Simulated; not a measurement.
# Quick settings and what they miss: a (001) slab of Si2Ni (cut from a parent of space group no. 225; 6 atoms in the cell)

Self-consistent single point.

```
NiSi2
1.0
    3.80870     0.00000     0.00000
   -3.80870     3.80870     0.00000
    0.00000     0.00000    14.03970
Ni Si
2 4
Direct
  0.99143   0.99982   0.64682
  0.01836   0.50659   0.44819
  0.50140   0.99352   0.55048
  0.50452   0.50084   0.54826
  0.48134   0.48474   0.35149
  0.50295   0.01448   0.35883
```

Computed with PBE, harder PAW files (source: dft) (plane waves).

Base settings: basis.ecutwfc = 920 eV; kpoints.mp_grid.grid = 8 6 1; hamiltonian.xc = pbe; hamiltonian.pseudopotentials = {kind: paw, source: dft}; scf.occupations.method = gaussian; scf.occupations.width = 0.05 eV.

Tight run (finer mesh or higher cutoff; not a proven limit): basis.ecutwfc: 920 eV → 1290 eV; kpoints.mp_grid.grid: 8 6 1 → 11 9 1; scf.convergence.dr2_threshold: default (1e-07 eV) → 1e-09 eV. It gave Fermi level (on the code's own zero) 2.42 eV; pressure averaged over the cell with its vacuum -1.53 GPa; largest force (vector length) 1.671 eV/Å.

Quick runs, as changes from the base:
- A: the base itself
- B: basis.ecutwfc: 920 eV → 550 eV; kpoints.mp_grid.grid: 8 6 1 → 3 3 1; scf.occupations.width: 0.05 eV → 0.136 eV
- C: basis.ecutwfc: 920 eV → 735 eV; kpoints.mp_grid.grid: 8 6 1 → 2 2 1; hamiltonian.xc: pbe → lda; scf.occupations.method: gaussian → cold; scf.occupations.width: 0.05 eV → 0.136 eV [LDA (PW92)]
- D: basis.ecutwfc: 920 eV → 460 eV; kpoints.mp_grid.grid: 8 6 1 → 2 2 1; scf.occupations.method: gaussian → fermi_dirac; scf.occupations.width: 0.05 eV → 0.272 eV; scf.convergence.dr2_threshold: default (1e-07 eV) → 0.001 eV
- E: basis.ecutwfc: 920 eV → 550 eV; kpoints.mp_grid.grid: 8 6 1 → 6 6 1; hamiltonian.xc: pbe → lda; scf.occupations.method: gaussian → fermi_dirac; scf.occupations.width: 0.05 eV → 0.5 eV; scf.convergence.dr2_threshold: default (1e-07 eV) → 0.0001 eV [LDA (PW92)]
- F: kpoints.mp_grid.grid: 8 6 1 → 4 4 1

Energies are extrapolated to zero smearing width, which holds to low order in the width alone.

Dashes: time of B, C, D, under 30 s; energy of C, E, another energy zero.

† marks runs with another functional, U, potentials or spin treatment: their distance from the tight run is not a convergence error alone.

The count of work is k-points × plane waves × bands × iterations; it is no time. Core times come from one kind of shared machine and are given to one figure; runs under 30 s give none.

The starting cell comes from a database of computed structures (which also holds hypothetical and non-ambient phases and stackings), without a prior relaxation at this level. The slab is cut from that crystal, and its faces are unrelaxed. Its atoms were displaced at random. Spin polarisation is off. The two faces of this cut differ, and no dipole correction was used. In the base run, forces exceed 1 eV/Å.

| run | energy less tight (meV/atom) | largest miss in a force vector (eV/Å) | count of work / tight | core time / tight (rough) |
|---|---|---|---|---|
| A | 3.8 | 0.047 | 0.24 | 0.3 |
| B | 304.3 | 0.367 | 0.028 | – |
| C† | – | 1.122 | 0.032 | – |
| D | 1452.8 | 0.329 | 0.0089 | – |
| E† | – | 0.389 | 0.079 | 0.1 |
| F | 1.9 | 0.232 | 0.11 | 0.1 |

Among the runs at the tight run's level, the energy misses run from 1.9 to 1452.8 meV/atom.

Keys are those of the program.
